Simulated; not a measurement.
A bare Mo wire along [111], 31 atoms a period, relaxed period 2.683 Å, atoms relaxed at each strain.

```
strain  energy (meV a period)  axial force (nN)
------  ---------------------  ----------------
-0.015                  +96.9             -7.99
+0.015                  +88.2             +6.77
```

These are PBE (plane waves to 420 eV, PAW) values and carry that method's errors. Mesh 1×1×22. No spin polarisation, so a magnetic state wasn't tested. Periodic along z alone, with about 11 Å of vacuum beside it. An idealised model, cut from the bulk lattice. It keeps the symmetry and period of its start, so it need not be a minimum against all distortions. Values not marked SOC lack spin–orbit coupling. Buckling under compression is shut out by symmetry and the short period. Energies are free energies at a Fermi–Dirac width of 0.05 eV, from the unstrained cell.

Largest distance between nuclei across the axis 13.4 Å.

### Question
Work out the axial stiffness dF/dε in two ways, and what it means for a modulus.

### Answer
From the forces: (+6.77 − (-7.99))/0.030 = 492 nN. From the energies: (E₊ + E₋)/(ε² c) = 0.1851 eV/(0.015² × 2.683 Å) = 306.6 eV/Å = 491 nN. The two agree to within 1 %. A modulus needs an area, which is a convention at this size: a disc as wide as the nuclei (13.4 Å) gives 349 GPa, one 2.5 Å wider 248 GPa.
